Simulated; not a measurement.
System: La vacancy in LaNbO4 (I4_1/a) (charge state -3). Level of theory: PBE, PAW (plane waves to 420 eV).

96-site cell at the relaxed PBE lattice, the Γ point alone, smearing 0.01 eV, spin-restricted, no finite-size correction. Static, classical nuclei. Spin-orbit coupling is left out. The charge state is imposed; whether it is stable for some Fermi level was not computed. Forms of the defect that were not tried may lie lower.

Image 4 of the converged band (a nearby La atom hops onto the vacant site), 1.26 eV above the start, with the true forces in eV/Å:

```xyz
95
Lattice="10.865 0.000 0.000 0.000 10.865 0.000 0.000 0.000 11.738" Properties=species:S:1:pos:R:3:forces:R:3 pbc="T T T"
La    -0.027     5.451    -0.025    0.0163   -0.0021   -0.0088
La     5.366     0.011    -0.053   -0.0377   -0.0031   -0.0250
La     5.526     5.502    -0.006    0.0117   -0.0251   -0.0161
La     0.049     2.714     2.960    0.0114    0.0174   -0.0061
La    -0.071     8.229     2.849   -0.0047   -0.0482    0.0479
La     5.536     2.729     2.976   -0.0108   -0.0026   -0.0124
La     5.373     8.149     2.927    0.0091   -0.0050    0.0046
Nb     2.903     2.994     0.310   -0.0368   -0.0639   -0.0746
Nb     2.658     8.051     0.084    0.0080   -0.0276    0.0157
Nb     8.212     2.676     0.076    0.0126   -0.0068   -0.0088
Nb     8.141     8.227     0.025    0.0182    0.0242   -0.0169
Nb     2.776     0.036     3.058   -0.0180   -0.0189   -0.0201
Nb     2.648     5.418     2.864    0.0220    0.0011   -0.0173
Nb     8.121    -0.002     3.070    0.0069   -0.0073   -0.0002
Nb     8.168     5.461     2.919    0.0023   -0.0229   -0.0089
O      0.976     1.301     4.865    0.0043   -0.0188   -0.0510
O      0.828     6.739     4.796   -0.0020    0.0266   -0.0010
O      6.493     1.314     4.804   -0.0036   -0.0007   -0.0077
O      6.217     6.745     4.861    0.0093    0.0048    0.0033
O      1.621     1.012     1.994   -0.0577   -0.0802   -0.1044
O      1.412     6.477     1.882    0.0198   -0.0354   -0.0164
O      6.872     0.868     1.985    0.0114   -0.0019   -0.0071
O      6.800     6.316     1.951    0.0032   -0.0074   -0.0033
O      4.628     4.034     4.909    0.0065    0.0065   -0.0153
O      4.420     9.569     4.806    0.0074    0.0100   -0.0046
O     10.047     4.164     4.928    0.0048   -0.0097   -0.0050
O      9.789     9.579     4.720   -0.0089    0.0031   -0.0081
O      4.034     4.502     1.921    0.0088    0.0005   -0.0166
O      4.003    10.014     1.961   -0.0087   -0.0105    0.0114
O      9.560     4.643     1.984   -0.0028   -0.0131   -0.0079
O      9.213     9.890     1.967    0.0416    0.0135   -0.0093
O      1.880     4.149     3.985    0.0027   -0.0165   -0.0366
O      1.744     9.552     3.894    0.0055   -0.0067   -0.0087
O      7.361     4.127     3.955   -0.0071   -0.0104   -0.0055
O      7.088     9.551     3.997    0.0104   -0.0054   -0.0129
O      4.250     1.912     1.078   -0.0183   -0.0061   -0.0175
O      4.080     7.249     1.038    0.0196   -0.0146    0.0005
O      9.547     1.952     1.105    0.0624   -0.0400   -0.0563
O      9.475     7.273     0.967   -0.0145    0.0010    0.0136
O      3.751     1.314     4.055   -0.0259    0.0174   -0.0351
O      3.539     6.709     3.881    0.0068    0.0066   -0.0003
O      9.156     1.324     3.989   -0.0071    0.0076   -0.0194
O      8.948     6.834     3.900   -0.0030   -0.0078    0.0069
O      1.473     3.862     1.245    0.0013   -0.0715   -0.0789
O      1.250     9.035     0.878   -0.0466   -0.0448    0.0672
O      6.895     3.627     1.053    0.0162   -0.0136   -0.0022
O      6.672     8.991     0.928    0.0197    0.0026    0.0017
La     2.765     2.621     5.998   -0.0132    0.0152   -0.0134
La     2.671     8.175     5.861    0.0065    0.0024    0.0162
La     8.220     2.726     5.897    0.0058    0.0051    0.0049
La     8.041     8.139     5.841    0.0177   -0.0066    0.0189
La     0.856    -0.075    10.966   -0.4997   -0.0726    0.7355
La     2.742     5.424     8.816   -0.0086    0.0038   -0.0198
La     8.168    -0.001     8.832    0.0083   -0.0011   -0.0118
La     8.096     5.380     8.805    0.0466    0.0251   -0.0037
Nb    -0.084    -0.021     5.734    0.0060    0.0199   -0.0043
Nb     0.081     5.466     5.934   -0.0004    0.0117   -0.0049
Nb     5.469     0.007     5.746    0.0132   -0.0087    0.0053
Nb     5.410     5.402     5.893    0.0047    0.0029    0.0020
Nb     0.068     2.772     8.772    0.0007   -0.0355    0.0267
Nb    -0.162     7.913     8.470    0.0770    0.1029    0.0468
Nb     5.467     2.687     8.773    0.0195    0.0177   -0.0116
Nb     5.389     8.186     8.733    0.0164   -0.0056   -0.0035
O      3.630     4.244    10.883   -0.0033   -0.0160   -0.0203
O      3.322     9.495    10.883   -0.0500    0.0098    0.0872
O      9.021     4.012    10.755    0.0004    0.0082   -0.0013
O      8.980     9.465    10.703    0.0642    0.0396    0.0529
O      4.088     3.610     7.849    0.0060    0.0059   -0.0131
O      4.113     8.890     7.651    0.0314    0.0012   -0.0094
O      9.537     3.605     7.791    0.0186   -0.0023    0.0102
O      9.306     8.959     7.741   -0.0034    0.0037    0.0175
O      2.003     1.866    10.933    0.0458   -0.1324   -0.1285
O      1.871     6.721    10.773   -0.0058    0.0220   -0.0239
O      7.387     1.314    10.833    0.0079    0.0048    0.0083
O      7.341     6.852    10.741    0.0127    0.0193   -0.0034
O      1.344     1.879     7.837   -0.0637    0.0831   -0.1793
O      1.247     7.010     7.542    0.0137    0.0654    0.0468
O      6.932     1.890     7.876    0.0101    0.0037   -0.0123
O      6.709     7.233     7.766    0.0121   -0.0047    0.0057
O      4.724     1.493     9.900    0.0641    0.0438   -0.0014
O      4.560     6.874     9.803    0.0049    0.0063    0.0095
O     10.162     1.359     9.775   -0.0434   -0.0216    0.0117
O      9.983     6.676     9.668    0.0395    0.0584    0.0151
O      1.350     4.450     6.879    0.0355    0.0836   -0.0346
O      1.033     9.779     6.699   -0.0267   -0.0326   -0.0334
O      6.778     4.549     6.868    0.0058   -0.0051    0.0047
O      6.722    10.001     6.830    0.0094   -0.0022    0.0038
O      0.856     4.162     9.764    0.0208   -0.0167    0.0056
O      0.772     9.068     9.515    0.0053    0.1819    0.0009
O      6.270     4.067     9.795    0.0194    0.0278   -0.0132
O      6.209     9.555     9.740    0.0077   -0.0111    0.0129
O      4.398     1.008     6.825    0.0003    0.0095   -0.0157
O      4.027     6.226     6.825    0.0134    0.0065   -0.0006
O      9.546     0.844     6.849   -0.0163   -0.0061   -0.0180
O      9.553     6.371     6.887   -0.0024   -0.0044    0.0059
```
